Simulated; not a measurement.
**Cr2As: magnetic orders**

Consider Cr2As (space group P4/nmm, No. 129; a = 3.499 Å, c = 6.221 Å; ferrimagnetic in this calculation, whereas the real material is antiferromagnetic).

Each order is relaxed in cell and atoms; arrows give the starting signs on the magnetic atoms.

Computed with PBEsol (PAW; 420 eV plane waves; without spin-orbit coupling).

Notes on the quantities. energy relative to the base: σ→0; to 0.01 eV only: unlike meshes or grids; space group: of the atoms, moments ignored.

```json
[
 {"change": "base", "energy relative to the base": "0.00 eV/atom", "space group": "P4/nmm (No. 129)", "volume per atom": "12.70 Å³"},
 {"change": "↑↓↑↓↓↑↓↑ start, q = (0, 1/2, 0), 12 atoms", "energy relative to the base": "0.00 eV/atom", "space group": "Pmmn (No. 59)", "volume per atom": "12.36 Å³"},
 {"change": "↑↑↓↓ start, q = (0, 0, 0), 6 atoms", "energy relative to the base": "0.00 eV/atom", "space group": "P4/nmm (No. 129)", "volume per atom": "12.70 Å³"},
 {"change": "non-magnetic", "energy relative to the base": "___", "space group": "P4/nmm (No. 129)", "volume per atom": "___"}
]
```

Some entries are withheld; estimate them.


- non-magnetic, energy relative to the base: +0.04 eV/atom
- non-magnetic, volume per atom: 12.49 Å³

The magnetic state is the one reached from the starting moments; the antiferromagnetic order of real Cr2As isn't among the final states here, and small cells can't hold many antiferromagnetic ones. The base started ferromagnetic and went over to the ferrimagnetic ↑↑↓↓ order, the same state that the ↑↑↓↓ start kept. The ↑↓↑↓↓↑↓↑ start lost its moments and distorted to a non-magnetic Pmmn cell, which lies lower in energy than the non-magnetic P4/nmm one. Spin-polarised in the final run: base and ↑↑↓↓ start, q = (0, 0, 0), 6 atoms; the other runs are not.
